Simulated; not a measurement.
Given:

End structure of the (117) surface of germanium, from a spin-polarised start, 3 pairs of surface atoms bonded, H on all but both atoms of one pair (paired Ge at depth 0.0 Å) (bottom of the slab: built like the top, H on every dangling bond, free):

```xyz
66
Lattice="8.1459 0.0000 0.0000 2.0365 14.5433 0.0000 0.0000 0.0000 29.5000" Properties=species:S:1:pos:R:3 pbc="T T T"
Ge     4.0707     5.5258     9.9049
Ge     8.1484     5.5506     9.9354
Ge     2.8029    10.5444    10.3599
Ge     5.3436    10.5405    10.3585
Ge     4.0757     3.0465    10.4165
Ge     8.1435     3.0603    10.4282
Ge     2.0535     6.4428    11.0303
Ge     6.0925     6.4284    11.0272
Ge     6.0352    12.7467    11.2763
Ge     2.1123    12.7527    11.2711
Ge     2.0398     2.6675    11.7880
Ge     6.1064     2.6467    11.7924
Ge     6.0594     8.7678    11.9556
Ge     2.0847     8.7840    11.9682
Ge     4.0723    13.1999    12.7152
Ge     8.1481    13.0542    12.5861
Ge     6.1118     4.8405    12.9207
Ge     2.0337     4.8546    12.9201
Ge     4.0821     9.0694    13.4466
Ge     8.1348     9.1135    13.3586
Ge     6.1126     0.8519    13.5695
Ge     2.0335     0.9493    13.6256
Ge     4.0729     5.1329    14.2460
Ge     8.1459     5.1329    14.2460
Ge     8.1459    11.4065    14.4476
Ge     4.0729    11.4065    14.4476
Ge     4.0729     1.1406    15.0524
Ge     8.1459     1.1406    15.0524
Ge     8.1459     7.4142    15.2541
Ge     4.0729     7.4142    15.2541
Ge     6.1075    11.6745    15.9341
Ge     2.0382    11.5791    15.8781
Ge     8.1364     3.4794    16.0410
Ge     4.0834     3.4318    16.1326
Ge     6.1203     7.7541    16.5820
Ge     2.0265     7.7406    16.5819
Ge     2.0370    13.8795    16.7712
Ge     6.1075    14.0207    16.9011
Ge     6.1629     3.7565    17.5329
Ge     1.9836     3.7425    17.5197
Ge     1.9317     9.9086    17.7647
Ge     6.2139     9.9280    17.7621
Ge     8.2213    14.3371    18.2093
Ge     3.9960    14.3344    18.2132
Ge     2.0510     6.0813    18.4744
Ge     6.0889     6.0933    18.4793
Ge     8.1451     9.8428    19.4495
Ge     4.0741     9.5802    19.0024
Ge     1.2700     1.9938    19.1396
Ge     6.8749     1.9953    19.1426
Ge     8.1447     7.2942    19.1448
Ge     4.0674     7.0944    19.5347
H      4.0685     5.7502     8.3654
H      8.1502     5.7703     8.3946
H      2.2860    10.3307     8.9082
H      5.8592    10.3322     8.9055
H      4.0648     2.2344     9.0891
H      8.1537     2.2646     9.0907
H      6.0401    13.7982    10.1230
H      2.1098    13.8040    10.1177
H      8.2165    13.2778    19.3576
H      3.9977    13.2851    19.3681
H      4.0643    10.2837    20.3933
H      1.7931     2.2102    20.5886
H      6.3544     2.2091    20.5930
H      4.0667     6.8048    21.0643
```

Set-up: 66 atoms, 13.1 Å thick at the start with caps and adatoms (thin: gaps and levels are the slab's own); mesh 4x2x1; 0.025 eV smearing; dipole correction on; 8 atoms held, the rest relaxed; no symmetry held; spin-polarised from one start with parallel moments (other orders not tried), no spin-orbit, no U. The starting moment vanished. In PBE it is, or lies within 0.01 eV a 1x1 cell of, the lowest of the 2 structures of its composition computed so far; larger cells were not tried.

Q: Estimate the gap of the slab on its k-mesh that PBE returns for this input.

A: 0.54 eV

Q: What is the computed highest filled level below the top vacuum level (PBE)?

A: 4.76 eV
